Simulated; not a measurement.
Start of a relaxation of bcc W (1 1 0) on monoclinic HfO2 (0 1 0), 2 La on Hf sites of the substrate and one O taken out at each interface (film strained to the substrate, started from cuts of the bulks and a machine-learned relaxation; slabs La4Hf8O22 and W16, which can lie off the formulas), prepared with a machine-learned potential:

```
CELL_PARAMETERS angstrom
      5.35245     0.00000     0.04928
      0.86626     5.08831    -0.08603
     -2.21314    -1.75855    29.34614
ATOMIC_POSITIONS crystal
  La 0.34699 0.61105 0.04790
  Hf 0.80327 0.76552 0.23099
  Hf 0.27947 0.72183 0.16279
  La 0.83320 0.26868 0.12951
  O  0.92931 0.92298 0.17576
  O  0.43531 0.97183 0.21104
  O  0.65082 0.30385 0.05776
  O  0.10769 0.46816 0.20106
  O  0.13644 0.49630 0.10599
  O  0.44026 0.85718 0.11130
  O  0.59327 0.48324 0.19221
  Hf 0.39713 0.32699 0.24742
  Hf 0.85745 0.85180 0.40740
  Hf 0.33202 0.81712 0.33499
  Hf 0.91972 0.36103 0.31938
  O  0.27732 0.15013 0.29977
  O  0.97690 0.03550 0.35769
  O  0.47684 0.04657 0.38975
  O  0.77688 0.13113 0.26746
  O  0.16521 0.55604 0.37261
  O  0.08647 0.62769 0.28434
  O  0.59145 0.61936 0.28523
  O  0.66074 0.55738 0.37203
  Hf 0.44705 0.41270 0.42345
  La 0.92457 0.64755 0.60802
  La 0.41849 0.89981 0.52220
  Hf 0.96179 0.46753 0.49307
  O  0.31905 0.26464 0.48457
  O  0.52056 0.88848 0.61890
  O  0.81414 0.20258 0.44860
  O  0.06220 0.77603 0.54575
  O  0.14669 0.70715 0.45545
  O  0.65465 0.69699 0.46172
  O  0.76694 0.42129 0.54832
  W  0.01683 0.95388 0.70788
  W  0.50865 0.93742 0.69058
  W  0.76144 0.45020 0.70669
  W  0.26457 0.44445 0.70589
  W  0.65034 0.22965 0.78001
  W  0.15711 0.23766 0.78294
  W  0.41163 0.74020 0.77985
  W  0.90604 0.73770 0.78244
  W  0.30427 0.52675 0.86131
  W  0.80248 0.52326 0.86190
  W  0.05268 0.02423 0.86240
  W  0.55352 0.02520 0.86180
  W  0.95066 0.81048 0.93912
  W  0.45022 0.81101 0.93854
  W  0.69761 0.31238 0.93912
  W  0.19879 0.31101 0.93825
```

All values below come from PBE (plane waves to 420 eV, PAW). Spin–orbit coupling is left out; the runs are not spin-polarised. Its k-point mesh 5×5×1, Fermi–Dirac width 0.05 eV.

Held fixed: cell quantities a, b, gamma; free forces relaxed under 0.04 eV/Å.

Q: What does it relax into, and how much energy is released?

A: The energy falls by 2.636 eV, and the end has space group P1.

```
CELL_PARAMETERS angstrom
      5.35268    -0.00203    -0.00722
      0.86699     5.08162    -0.27251
     -2.52170    -2.78063    29.27720
ATOMIC_POSITIONS crystal
  La 0.30011 0.58648 0.04067
  Hf 0.80783 0.85567 0.22677
  Hf 0.28108 0.77101 0.15797
  La 0.80481 0.32672 0.12309
  O  0.93468 0.99699 0.16862
  O  0.44077 0.05354 0.20489
  O  0.68251 0.27256 0.03244
  O  0.10230 0.55266 0.19768
  O  0.14722 0.47776 0.10463
  O  0.49106 0.79732 0.10528
  O  0.59422 0.55104 0.18940
  Hf 0.39745 0.42239 0.24415
  Hf 0.87205 0.00362 0.40727
  Hf 0.34233 0.94672 0.33329
  Hf 0.92398 0.48463 0.31722
  O  0.28707 0.26265 0.29720
  O  0.98475 0.17160 0.35502
  O  0.49057 0.19606 0.38883
  O  0.78072 0.23381 0.26389
  O  0.17167 0.70289 0.37285
  O  0.09615 0.73546 0.28170
  O  0.59900 0.73250 0.28135
  O  0.66787 0.69822 0.36811
  Hf 0.46239 0.58100 0.42304
  La 0.93035 0.63067 0.60985
  La 0.44034 0.10699 0.52066
  Hf 0.98786 0.63215 0.49445
  O  0.37878 0.48118 0.48645
  O  0.47729 0.64025 0.62596
  O  0.84113 0.37591 0.44540
  O  0.83206 0.88079 0.55030
  O  0.15687 0.88593 0.45895
  O  0.67248 0.86877 0.45895
  O  0.05587 0.37297 0.54286
  W  0.98736 0.72331 0.71300
  W  0.47937 0.70131 0.69003
  W  0.73230 0.21801 0.71124
  W  0.23459 0.22261 0.71103
  W  0.63335 0.03340 0.78707
  W  0.13976 0.03350 0.78733
  W  0.38501 0.53705 0.78751
  W  0.87919 0.53779 0.78770
  W  0.28900 0.35123 0.86613
  W  0.78514 0.34986 0.86609
  W  0.03233 0.85779 0.86636
  W  0.53650 0.85769 0.86702
  W  0.93551 0.67141 0.94204
  W  0.43924 0.67048 0.94110
  W  0.69364 0.18982 0.96766
  W  0.17926 0.16744 0.94265
```
